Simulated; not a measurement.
```
CELL_PARAMETERS angstrom
     -0.09792     2.72203     2.72203
      2.72203    -0.09792     2.72203
      2.72203     2.72203    -0.09792
ATOMIC_POSITIONS crystal
  Si 0.99774 0.99774 0.99774
  Si 0.25226 0.25226 0.25226
```

These are r2SCAN with spin-orbit coupling, rigid bands (plane waves, PAW) values and carry that method's errors. Condition of this run: biaxial stress in (111) of -7.2 GPa (compression positive) (the target of the relaxation). Geometry: cell and atoms relaxed with PBEsol, then loaded as said.

### Question
The strained crystal conducts differently along [111] and across it. Take the mass tensor from the inverse of the conductivity tensor: what is the arithmetic mean of its three principal values for dilute electrons at 300 K? (The usual conductivity mass is the harmonic mean, which is smaller.)

### Answer
0.50 mₑ.

### Question
What is the same arithmetic mean for dilute holes at 300 K?

### Answer
0.40 mₑ.

### Question
And the band gap?

### Answer
0.475 eV at this level; semilocal functionals usually fall short of the measured gap.

Rigid bands, one relaxation time for all states, no polarons. Geometry: cell and atoms relaxed with PBEsol.
